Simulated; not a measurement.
## C: element substitutions

The reference is C (space group Fmmm, No. 69; a = 2.4562 Å, b = 4.2509 Å, c = 6.7530 Å; layered, stacked along the Cartesian z axis).

Each row replaces one element on all its sites; cell and atoms are relaxed.

Calculations: r2SCAN+rVV10 (plane waves to 500 eV, PAW, no spin-orbit coupling).

```csv
case,volume per atom,band gap
base,8.81 Å³,zero
C → Br,33.70 Å³,0.06 eV
C → Pb,33.48 Å³,zero
C → Ru,14.99 Å³,zero
```

Stability against distortions was not tested. As relaxed here, Br and Ru are hypothetical phases, not in the database extracts checked. The base started in Cmme and relaxed to Fmmm at this level. The final runs are not spin-polarised. None of the substituted cells keeps the layered, three-coordinated structure of the base: Pb and Ru relaxed to I4/mmm structures with nine near neighbours per atom (not the close-packed fcc structure usual for Pb or the hcp one usual for Ru), and Br formed Br₂ pairs with a bond of 2.33 Å. The base has the flat layers of graphite, but not the AB stacking that graphite has at room temperature and ambient pressure.

The program is a quantum-chemistry and plane-wave code.
